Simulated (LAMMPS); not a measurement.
One boundary with several potentials: a symmetric tilt boundary about [001] in Cu (fcc), boundary plane (410) of one grain on (4-10) of the other, Σ17.

The levels:
- EAM-type AlCu.adp: classical force field (static), pair style adp, file AlCu.adp (LAMMPS); Apostol and Mishin, Phys Rev B 83, 054116 (2011)
- EAM-type AlCu.eam.alloy: classical force field (static), pair style eam/alloy, file AlCu.eam.alloy (LAMMPS); Cai and Ye, Phys Rev B, 54, 8398-8410 (1996)
- EAM-type CuNi.eam.alloy: classical force field (static), pair style eam/alloy, file CuNi.eam.alloy (LAMMPS); Onat and Durukanoglu, J Phys Cond Matt, 26, 035404 (2014)
- EAM-type CuZr_mm.eam.fs: classical force field (static), pair style eam/fs, file CuZr_mm.eam.fs (LAMMPS)
- EAM-type Cu_mishin1.eam.alloy: classical force field (static), pair style eam/alloy, file Cu_mishin1.eam.alloy (LAMMPS); Mishin, Phys Rev B, 63, 224106 (2001)
- EAM-type Cu_zhou.eam.alloy: classical force field (static), pair style eam/alloy, file Cu_zhou.eam.alloy (LAMMPS); Zhou et al, Acta Mater, 49, 4005 (2001)
- EAM-type smf7: classical force field (static), pair style eam, the elements' _smf7.eam files (smf7) (LAMMPS); Foiles, Phys Rev B 32, 7685 (1985)
- EAM-type universal-3 set of Foiles, Baskes and Daw: classical force field (static), pair style eam, the elements' _u3.eam files (universal-3 set of Foiles, Baskes and Daw) (LAMMPS); Foiles et al, Phys Rev B, 33, 7983 (1986)
- MEAM AlSiMgCuFe.meam: classical force field (static), pair style meam, file AlSiMgCuFe.meam (LAMMPS); Jelinek, Groh, Horstemeyer, Houze, Kim, Wagner, Moitra and Baskes, Phys Rev B, 85, 245102 (2012)
- MEAM library.meam-Cu: classical force field (static), pair style meam, file library.meam (library.meam-Cu) (LAMMPS); Baskes, Phys Rev B, 46, 2727-2742 (1992)
- SNAP Cu_Zuo_JPCA2020.quadratic.snap: machine-learned potential (static), pair style snap, file Cu_Zuo_JPCA2020.quadratic.snap (LAMMPS); Y. Zuo, C. Chen, X, Li, Z. Deng, Y. Chen, J. Behler, G. Csányi, A. V. Shapeev, A. P. Thompson, M. A. Wood, S. P. Ong, "Performance and Cost Assessment of Machine Learning Interatomic Potentials" J. Phys. Chem. A 124, 4, 731-745 (2020)

```tsv
potential	energy	excess volume	lattice constant
EAM-type AlCu.adp	0.914 J/m²	0.27 Å	3.615 Å
EAM-type AlCu.eam.alloy	0.895 J/m²	0.30 Å	3.615 Å
EAM-type CuNi.eam.alloy	0.902 J/m²	0.30 Å	3.615 Å
EAM-type CuZr_mm.eam.fs	0.963 J/m²	0.25 Å	3.639 Å
EAM-type Cu_mishin1.eam.alloy	0.915 J/m²	0.27 Å	3.615 Å
EAM-type Cu_zhou.eam.alloy	0.831 J/m²	0.16 Å	3.615 Å
EAM-type smf7	0.884 J/m²	0.27 Å	3.615 Å
EAM-type universal-3 set of Foiles, Baskes and Daw	0.887 J/m²	0.23 Å	3.615 Å
MEAM AlSiMgCuFe.meam	0.848 J/m²	0.27 Å	3.620 Å
MEAM library.meam-Cu	1.12 J/m²	0.40 Å	3.620 Å
SNAP Cu_Zuo_JPCA2020.quadratic.snap	0.917 J/m²	0.25 Å	3.636 Å
```

Caution: the potential MEAM library.meam-Cu is a first-neighbour MEAM set with a 4 Å cutoff, used here without a parameter file and away from the static properties it was fitted to.

Caution (row MEAM library.meam-Cu): the lowest energy was reached by under three starts, so a lower structure may have been missed.
